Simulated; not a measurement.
A self-consistent single point of FeNi (R3m, 2 atoms in the cell) with the unnamed code.

Computed with PBEsol, harder PAW files (source: dft) made with PBE (plane waves; the unnamed code).

The change in words: lattice scaled by 0.98; basis.ecutwfc: 420 eV → 1105 eV; hamiltonian.pseudopotentials: {kind: paw} (the program's default PAW files) → {kind: paw, source: dft}. Reference geometry:
```
FeNi
1.0
    1.25164     0.72264     4.11099
   -1.25164     0.72264     4.11099
    0.00000    -1.44527     4.11099
Fe Ni
1 1
Cartesian
  0.00000   0.00000   0.05000
  0.00000   0.00000   6.16648
```
Moments meant for the start (each program seeds them in its own way; μB, in the order of the atoms Fe Ni): 4.0 2.0.

Reference input (self-consistent single point, DFT, PBEsol, plane waves, default PAW files made with PBE): basis.ecutwfc = 420 eV; kpoints.mp_grid.grid = 9 9 9; hamiltonian.xc = pbesol; hamiltonian.pseudopotentials = {kind: paw} (the program's default PAW files); magnetization.spin_polarized = true; scf.occupations.method = fermi_dirac; scf.occupations.width = 0.1 eV. This run's input differs from it in these lines:

Unnamed-code input:
```diff
@@ -2,5 +2,5 @@
   lattice:
-    - [1.251640, 0.722635, 4.110989]
-    - [-1.251640, 0.722635, 4.110989]
-    - [0.000000, -1.445269, 4.110989]
+    - [1.226607, 0.708182, 4.028769]
+    - [-1.226607, 0.708182, 4.028769]
+    - [0.000000, -1.416364, 4.028769]
   atoms:
@@ -9,3 +9,3 @@
 basis:
-  ecutwfc: 420.0
+  ecutwfc: 1105.0
 kpoints:
@@ -17,2 +17,3 @@
     kind: paw
+    source: dft
 magnetization:
```

Log, with long lists cut:

```
SCF iter   1: F=—  HF=-10256.621818 eV  |F-HF|=—  |Δ(HF+E_count)|=         —  Δρ=1.67e-1 (↑1.67e-1 ↓1.19e-1)  dr2=6.02e-1  dr2_m=3.87e0  M=3.042 μB ∫|m|=3.127 μB  β_m=0.30  ethr=1.77e-3  ⟨swp⟩=1.0  Hψ=20197  notcnv=0
Mixer restart at iter 1: flushing history
all-band conjugate gradients solve this SCF's bands
preconditioner: auto → none
   [... lines left out ...]
SCF iter  11: F=—  HF=-10255.996244 eV  |F-HF|=—  |Δ(HF+E_count)|=   4.87e-9  Δρ=8.40e-6 (↑8.40e-6 ↓6.70e-6)  dr2=3.59e-8  dr2_m=6.53e-9  M=2.949 μB ∫|m|=3.131 μB  β_m=0.75  ethr=2.84e-10  ⟨swp⟩=2.0  Hψ=5300  notcnv=0  defer=102
SCF iter  12: F=-10255.996244 eV  HF=-10255.996244 eV  |F-HF|=1.04e-7  |Δ(HF+E_count)|=   1.06e-9  Δρ=1.26e-5 (↑6.86e-6 ↓1.26e-5)  dr2=9.94e-8  dr2_m=3.09e-9  M=2.949 μB ∫|m|=3.131 μB  ethr=1.05e-10  ⟨swp⟩=4.6  Hψ=13535  notcnv=0
SCF 1 converged in 12 iterations: F = -10255.996244 eV  dr2 = 9.94e-8
Magnetization: 2.9486 μB (18.4743 up, 15.5257 down)
Absolute magnetization: 3.1314 μB (∫|ρ↑−ρ↓|, with the PAW one-centre terms)
Spin contamination: 0.0459 ħ² per cell (⟨S²⟩ above its minimum at these occupations)
Per-site moments (μB) at R_I (Å): [(2.2629196564370715, 0.9993089137291532), (0.7335579643523416, 0.9993089137291532)]
Free energy (F): -10255.996244 eV
Internal energy: -10255.930697 eV  (E = F + TS)
E sigma→0 (E₀):  -10255.963471 eV
Entropy (-TS):   -0.065548 eV (-32.774 meV/atom)
Fermi energy:    20.083524 eV
--- Forces (eV/Å), atoms counted from 1 ---
  atom   1  Fe    -0.00000000    -0.00000000    -0.50865002
  atom   2  Ni     0.00000000     0.00000000     0.50868429
--- Stress (GPa, compression-positive) ---
        4.027554      -0.000000       0.000000
       -0.000000       4.027554      -0.000000
        0.000000      -0.000000       6.602523
  P = ⅓ Tr σ = 4.8859 GPa (48.859 kbar)
  The stress holds the Pulay correction. Without it, at fixed plane waves, as pw.x and ABINIT print it: P = 4.8772 GPa
```

The run converged in 12 iterations. Against the reference run the pressure goes from -7.15 to 4.89 GPa, the largest force goes from 0.395 to 0.509 eV/Å and the size of the net moment goes from 1.55 to 1.47 μB/atom.

The starting cell comes from a database of computed structures (which also holds hypothetical and non-ambient phases and stackings), without a prior relaxation at this level. Its lattice was rescaled by up to half a per cent. One atom was moved a little off its site on purpose. For this run, on top of that: lattice scaled by 0.98. The magnetic order is the one reached from the typed start; others were not searched systematically. The unnamed code's pressure includes its estimate of the finite-basis (Pulay) stress.
